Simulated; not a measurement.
The program is run on NaVS2 (Pna2_1, 16 atoms in the cell), and the run fails. The aim is a self-consistent single point with DFT, PBEsol, plane waves, default PAW files made with PBE.

Cell that was meant: a = 6.9400 Å, b = 8.1959 Å, c = 6.6092 Å, α = 90.00°, β = 90.00°, γ = 90.00°.

Part of the input:

Input:
```yaml
    - { symbol: S, position: [0.905000, 0.360000, 0.895000] }
    - { symbol: S, position: [0.595000, 0.860000, 0.395000] }
    - { symbol: S, position: [0.405000, 0.140000, 0.895000] }
basis:
  ecutwfc: 40
kpoints:
  mp_grid: { grid: [3, 2, 3] }
hamiltonian:
```

Log, with long lists cut:

```
SCF iter   1: F=—  HF=-22217.940596 eV  |F-HF|=—  |Δ(HF+E_count)|=         —  Δρ=4.96e-1 (↑4.96e-1 ↓4.22e-1)  dr2=2.66e3  dr2_m=1.04e1  M=0.572 μB ∫|m|=0.659 μB  β_m=0.30  ethr=3.10e-3  ⟨swp⟩=1.0  Hψ=3464  notcnv=0
Mixer restart at iter 1: flushing history
all-band conjugate gradients solve this SCF's bands
preconditioner: auto → none
   [... lines left out ...]
SCF iter  19: F=—  HF=-19860.279294 eV  |F-HF|=—  |Δ(HF+E_count)|=   1.01e-8  S|Δr|=    0.00e0  Δρ=3.34e-7 (↑3.13e-7 ↓3.34e-7)  dr2=1.71e-9  dr2_m=2.75e-10  M=0.000 μB ∫|m|=0.000 μB  β_m=0.68  ethr=9.66e-12  ⟨swp⟩=2.9  Hψ=2667  notcnv=0
SCF iter  20: F=-19860.279294 eV  HF=-19860.279294 eV  |F-HF|=6.91e-11  |Δ(HF+E_count)|=  6.08e-10  S|Δr|=    0.00e0  Δρ=1.12e-7 (↑1.12e-7 ↓1.02e-7)  dr2=1.62e-10  dr2_m=2.94e-11  M=0.000 μB ∫|m|=0.000 μB  ethr=1.26e-12  ⟨swp⟩=2.0  Hψ=2425  notcnv=0
Error: refused after 20 iterations: one_centre_occupation = 2.98e0 (threshold 2.00e0); read on the Na atom at site 2 (counted from 0), in its partial waves of l = 1. The loop had accepted its state. The figure is how many electrons the atom's PAW partial-wave expansion lays in one spin orbital inside its sphere. Of a state that the partial waves describe, at an atom whose sphere does not reach far into another's, it is at most what a level can hold: about one, and more with the corrected tetrahedra; the threshold leaves room over one. Most likely the run has filled a ghost state, a level that the dataset's projectors bind and the atom lacks (a dataset that is sound under one [...]
```

### Question
What is wrong, and how is it fixed?

### Answer
The fault is this: a cutoff meant in Ry typed as a bare number, read as eV. A bare number is read in the key's own unit, and eV, Ry (13.6 eV) and Ha (27.2 eV) lie far apart, so the setting ends up far from the one that was meant. To fix it, convert the value to the unit that the key expects. The run ended without a result after 20 iterations.

An input that runs soundly differs in these lines (not the only fix; some lines may just follow from the change or write a value another way):
```diff
-basis:
-  ecutwfc: 40
```

With that input, the run converged in 15 iterations: free energy E − TS (on the zero of these files) -24535.9800 eV; Fermi level (on the code's own zero) 5.02 eV; pressure -3.26 GPa; largest force (vector length) 1.796 eV/Å; size of the cell's spin moment 8.00 μB (DFT, PBEsol, plane waves, default PAW files made with PBE).

On the sound input: the starting cell was generated: these elements placed on a structure prototype, without a prior relaxation; it need not be a known phase or ordering of this composition. The magnetic order is the one reached from the typed start; others were not searched systematically. With a pressure of about -3 GPa the cell is away from its equilibrium volume at this level. Forces in this geometry exceed 1 eV/Å. The program's pressure includes its estimate of the finite-basis (Pulay) stress. Without a gap this mesh is coarse (it stands for a supercell whose shortest vector is 16 Å).
